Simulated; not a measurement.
## Pressure series in Ca(OH)2

The parent structure is Ca(OH)2 (space group P-3m1, No. 164; a = 3.623 Å, c = 5.001 Å; layered).

Cell and atoms are relaxed at each pressure.

Computed with plane-wave PAW DFT at the PBE level (unnamed code 420 eV), spin-orbit coupling left out.

Candidates:
(a) pressure 30 GPa
(b) pressure 100 GPa
(c) pressure 50 GPa

For the base:

The band gap is 4.09 eV.

Problem. Order them by band gap, lowest first.

Solution. (b) pressure 100 GPa (2.76 eV), (c) pressure 50 GPa (4.73 eV), (a) pressure 30 GPa (5.18 eV)

From pressure 100 GPa on, the axis ratios lie over 15 % from the base's, so the cell there is far from its starting form. Load acts through the strain it causes; cell and atoms are relaxed under it. Whether these cells are dynamically stable was not tested. No other phases were tried under pressure. Along this pressure series the structure jumps between pressure 75 GPa and pressure 100 GPa; cells beyond that are another form of it. No dispersion term is included, though the crystal is made of layers, chains or molecules, so its spacings can come out too wide.
